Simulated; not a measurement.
Sensitivity of a calculation on a (001) slab of IrO2 (cut from a parent of space group no. 136; 18 atoms in the cell) to its settings

```yaml
crystal:
  lattice:
    - [4.57289, 0.00000, 0.00000]
    - [0.00000, 4.57289, 0.00000]
    - [0.00000, 0.00000, 23.94170]
  atoms:
    - { symbol: Ir, position: [0.50000, 0.50000, 0.33415] }
    - { symbol: Ir, position: [0.00000, 0.00000, 0.40048] }
    - { symbol: Ir, position: [0.50000, 0.50000, 0.46683] }
    - { symbol: Ir, position: [0.00000, 0.00000, 0.53317] }
    - { symbol: Ir, position: [0.50000, 0.50000, 0.59952] }
    - { symbol: Ir, position: [0.00000, 0.00000, 0.66585] }
    - { symbol: O, position: [0.69134, 0.69134, 0.40048] }
    - { symbol: O, position: [0.30866, 0.30866, 0.40048] }
    - { symbol: O, position: [0.80866, 0.19134, 0.33415] }
    - { symbol: O, position: [0.19134, 0.80866, 0.33415] }
    - { symbol: O, position: [0.69134, 0.69134, 0.53317] }
    - { symbol: O, position: [0.30866, 0.30866, 0.53317] }
    - { symbol: O, position: [0.80866, 0.19134, 0.46683] }
    - { symbol: O, position: [0.19134, 0.80866, 0.46683] }
    - { symbol: O, position: [0.69134, 0.69134, 0.66585] }
    - { symbol: O, position: [0.30866, 0.30866, 0.66585] }
    - { symbol: O, position: [0.80866, 0.19134, 0.59952] }
    - { symbol: O, position: [0.19134, 0.80866, 0.59952] }
```

Base run A: the program with PBEsol, PAW files made with PBE, self-consistent single point.

Its settings: basis.ecutwfc = 420 eV; kpoints.mp_grid.grid = 5 5 1; hamiltonian.xc = pbesol; hamiltonian.pseudopotentials = {kind: paw} (the program's default PAW files); scf.occupations.method = fermi_dirac; scf.occupations.width = 0.1 eV.

The starting cell comes from a database of computed structures (which also holds hypothetical and non-ambient phases and stackings), without a prior relaxation at this level. The slab is cut from that crystal, and its faces are unrelaxed. Its lattice was rescaled in the plane by a random factor within 2.5 % of one. Spin-orbit coupling is off. Spin polarisation is off. In the base run, forces exceed 1 eV/Å.

ΔF is the free energy per atom less that of run A. 

```json
[
 {"run": "A", "change": "base", "ΔF (meV/atom)": "0.00", "largest force (eV/Å)": "3.181", "k-points": "6"},
 {"run": "B", "change": "vacuum of 12 angstrom (first run: 16 Å); efield.axis: default → 3; efield.dipole_correction: default → true", "ΔF (meV/atom)": "0.00", "largest force (eV/Å)": "3.182", "k-points": "9"},
 {"run": "C", "change": "scf.occupations.width: 0.1 eV → 0.5 eV", "ΔF (meV/atom)": "-262.5", "largest force (eV/Å)": "2.945", "k-points": "6"},
 {"run": "D", "change": "crystal.symmetry.detect: default → false", "ΔF (meV/atom)": "0.00", "largest force (eV/Å)": "3.181", "k-points": "13"},
 {"run": "E", "change": "scf.convergence.dr2_threshold: default (1e-07 eV) → 0.1 eV", "ΔF (meV/atom)": "0.52", "largest force (eV/Å)": "3.205", "k-points": "6"},
 {"run": "F", "change": "kpoints.mp_grid.grid: 5 5 1 → 6 6 1; scf.occupations.width: 0.1 eV → 0.03 eV", "ΔF (meV/atom)": "15.1", "largest force (eV/Å)": "3.311", "k-points": "10"},
 {"run": "G", "change": "vacuum of 18 angstrom (first run: 16 Å)", "ΔF (meV/atom)": "-0.01", "largest force (eV/Å)": "3.181", "k-points": "6"},
 {"run": "H", "change": "scf.mixing.preconditioner: default (the program chose LDOS) → kerker; scf.mixing.q_tf: default → 1.5", "ΔF (meV/atom)": "0.00", "largest force (eV/Å)": "3.181", "k-points": "6"},
 {"run": "I", "change": "scf.mixing.algorithm: default (the program chose MSR1) → anderson; scf.mixing.beta: default → 0.3", "ΔF (meV/atom)": "0.00", "largest force (eV/Å)": "3.181", "k-points": "6"}
]
```

Run C against A: The free energy goes down by 262 meV/atom and the largest force goes from 3.181 to 2.945 eV/Å.

Run E against A: The free energy stays essentially unchanged (within 1 meV/atom) and the largest force goes from 3.181 to 3.205 eV/Å.

Keys are those of the program.
